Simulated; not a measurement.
ScOF (P4/nmm, No. 129, 6 atoms in the cell; start mp-989178), treated with r²SCAN+rVV10 (plane waves, PAW).

Settings: plane-wave cutoff 560 eV, 10×10×8 k mesh (along the axes of the cell as run), Fermi–Dirac smearing 0.01 eV, scalar-relativistic PAW data made under PBE.

Cell (relaxed at this level):

```yaml
crystal:
  lattice:
    - [3.58261, 0.00000, 0.00000]
    - [0.00000, 3.58261, 0.00000]
    - [0.00000, 0.00000, 5.09701]
  atoms:
    - { symbol: Sc, position: [0.50000, 0.00000, 0.70795] }
    - { symbol: Sc, position: [0.00000, 0.50000, 0.29205] }
    - { symbol: O, position: [0.00000, 0.00000, 0.50000] }
    - { symbol: O, position: [0.50000, 0.50000, 0.50000] }
    - { symbol: F, position: [0.50000, 0.50000, 0.00000] }
    - { symbol: F, position: [0.00000, 0.00000, 0.00000] }
```

**Question.** What does this level give for the band gap, smallest direct gap on the k points sampled and direct gap at Γ?

**Answer.** 
band gap: 4.93 eV (indirect)
smallest direct gap on the k points sampled: 5.01 eV
direct gap at Γ: 5.17 eV

Computing time: around 40 core-seconds (rough).

A start named mp-… is a Materials Project structure, which need not be a measured phase.
